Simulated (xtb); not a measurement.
xtb 6.7.1, GFN2-xTB: Ru(Cp)2 ([Ru+2].c1cc[cH-]c1.c1cc[cH-]c1), 21 atoms. The geometry is a generated start, not checked to be a minimum at this level.

| Item | Value |
|---|---|
| run flags | --grad |
| method | GFN2-xTB |
| --acc | 1 (default) |
| --etemp (K) | 300 (default) |
| basis functions | 60 |
| valence electrons | 58 |

```xyz
21

Ru    -0.0012    -0.0006     0.0028
C     -0.4614    -2.1511     0.3148
C      0.8039    -1.8656     0.8995
C      1.6808    -1.4413    -0.1381
C      0.9576    -1.4651    -1.3635
C     -0.3669    -1.9033    -1.0832
H     -1.2996    -2.6153     0.8176
H      1.0896    -2.0781     1.9214
H      2.7450    -1.2726    -0.0345
H      1.3830    -1.3160    -2.3477
H     -1.1224    -2.1485    -1.8183
C     -1.6293     1.5024    -0.1422
C     -0.5261     1.9482    -0.9225
C      0.5814     2.1403    -0.0503
C      0.1635     1.8133     1.2700
C     -1.2032     1.4195     1.2130
H     -2.6475     1.3949    -0.4910
H     -0.5651     2.2300    -1.9667
H      1.5257     2.5957    -0.3179
H      0.7372     1.9804     2.1722
H     -1.8448     1.2330     2.0644
```

Charge 0 and multiplicity 1 are set for this test and not shown to be the ground state.

One run each on 1 thread. Values of broydamp tried: 0.02, 0.05, 0.1, 0.2, 0.4 (default), 0.6, 0.8, 1.

How does the count of SCC iterations change with broydamp, and where is it least?

Fewest SCC iterations: 0.2 with 12. The count rises to 37 at 0.02. All converge to one solution.

| broydamp | SCC iterations | end |
|---|---|---|
| 0.02 | 37 | same solution |
| 0.05 | 18 | same solution |
| 0.1 | 15 | same solution |
| 0.2 | 12 | same solution |
| 0.4 (default) | 14 | same solution |
| 0.6 | 14 | same solution |
| 0.8 | 15 | same solution |
| 1 | 17 | same solution |
